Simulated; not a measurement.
Here is the system:

Host crystal: hexagonal WC, a metal or without a clear band gap (PBE).

End structure of Al on the 1x1 (0001) surface of hexagonal WC (cut with top plane W), one in a 2x2 cell, started at the site 'over C at depth 1.4 Å':

```
CELL_PARAMETERS angstrom
      5.84411     0.00000     0.00000
     -2.92206     5.06115     0.00000
      0.00000     0.00000    28.00000
ATOMIC_POSITIONS crystal
  W  0.00000 0.00000 0.34912
  W  0.00000 0.50000 0.34912
  W  0.50000 0.00000 0.34912
  W  0.50000 0.50000 0.34912
  C  0.33333 0.16667 0.39763
  C  0.33333 0.66667 0.39763
  C  0.83333 0.16667 0.39763
  C  0.83333 0.66667 0.39763
  W  0.00000 0.00000 0.44911
  W  0.00000 0.50000 0.44911
  W  0.50000 0.00000 0.44911
  W  0.50000 0.50000 0.44911
  C  0.33333 0.16667 0.49995
  C  0.33363 0.66681 0.49988
  C  0.83319 0.16637 0.49988
  C  0.83319 0.66681 0.49988
  W  0.00018 0.00009 0.55095
  W  0.00000 0.50000 0.55077
  W  0.49991 0.00009 0.55095
  W  0.49991 0.49982 0.55095
  C  0.33333 0.16667 0.60267
  C  0.33129 0.66565 0.60187
  C  0.83435 0.16871 0.60187
  C  0.83435 0.66565 0.60187
  W  0.99624 0.99812 0.65129
  W  0.00000 0.50000 0.65122
  W  0.50188 0.99812 0.65129
  W  0.50188 0.50376 0.65129
  Al 0.33333 0.16667 0.72643
```

Model: 29-atom slab, 8.4 Å thick at the start under the adsorbate (thin: gaps and levels are the slab's own), 6x6x1 mesh, Fermi-Dirac 0.1 eV, dipole correction, 12 atoms held, the rest relaxed; symmetry of the start imposed; no spin, no spin-orbit, no U, no dispersion correction. At the end it is bonded to 3 W. In PBE it is, or lies within 0.03 eV of, the lowest of the starts that converged.

A negative adsorption energy means that the adsorbate is more stable on the surface than in its reference.

Q: Estimate the work function of the top face that PBE returns for this input.

A: 4.39 eV

Q: Give the adsorption energy against an atom of fcc Al at the level PBE.

A: 0.31 eV

Q: Predict the change of the top face's work function against the clean slab from PBE.

A: -0.50 eV
